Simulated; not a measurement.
Take BN in the h-BN type structure (space group P6_3/mmc, No. 194; layered, stacked along the Cartesian z axis) as the base.

```xyz
4
Lattice="2.4997 0.0000 0.0000 -1.2499 2.1648 0.0000 0.0000 0.0000 6.5253" Properties=species:S:1:pos:R:3 pbc="T T T"
B      0.0000     1.4432     1.6313
B      1.2499     0.7216     4.8940
N      0.0000     1.4432     4.8940
N      1.2499     0.7216     1.6313
```

The values are results of Kohn–Sham DFT with the r2SCAN+rVV10 functional, run with PAW and 500 eV plane waves, no SOC, earlier PAW set, not measurements.

Before the change:

| Property | Value |
|---|---|
| Gap character | indirect, k = (0.267, 1/3, 0) in the run's primitive reciprocal basis → M |
| Smallest direct gap | 5.18 eV |
| Shortest interatomic distance | 1.443 Å |
| Band gap | 4.74 eV |

It is then changed as follows: a hydrostatic pressure of 4.5 GPa.

### Question
What happens to the gap character?

### Answer
The gap stays indirect, from a valence band maximum near K to a conduction band minimum near M. The exact positions found depend on the k-points sampled.

### Question
How does this affect the smallest direct gap?

### Answer
The smallest direct gap decreases by 0.21 eV (5.18 eV → 4.97 eV).

### Question
Estimate the effect on the shortest interatomic distance.

### Answer
The shortest interatomic distance decreases by 0.005 Å, from 1.443 Å to 1.438 Å.

### Question
Estimate the effect on the band gap.

### Answer
The band gap shrinks by 0.08 eV to 4.66 eV.

Load acts through the strain it causes; cell and atoms are relaxed under it. No phonon test of stability was made.
